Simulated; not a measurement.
Point defects in TiN

Take a 24-atom supercell of TiN in the rock salt structure (space group Fm-3m, No. 225; a = 4.204 Å) at its relaxed geometry as the base.

One neutral defect a cell, atoms relaxed at fixed cell.

All numbers come from PBEsol, PAW, 420 eV (scalar-relativistic without spin-orbit coupling).

| case | largest displacement of a host atom from its site in the perfect cell | pressure |
|---|---|---|
| perfect supercell | – | 0.0 GPa |
| Zn on a Ti site, symmetric start | 0.07 Å | 1.3 GPa |
| Ti vacancy | 0.08 Å | -3.8 GPa |
| Eu on a Ti site, symmetric start | 0.13 Å | 13.7 GPa |
| H interstitial (started 1.82 Å from the nearest host atom), symmetric start | 0.11 Å | 3.6 GPa |

Other magnetic orders, which the real material may have, were not ruled out. The state of the 4f shell was not checked for lower solutions. In so small a cell the defect repeats every few ångströms: this is an ordered compound, not a dilute defect. Defects with a symmetric start kept the site's symmetry and may sit on a saddle; the others started slightly shaken. Spin-polarised in the final run: Eu on a Ti site; the other runs are not. An odd electron count without spin: TiN and Ti12HN12.
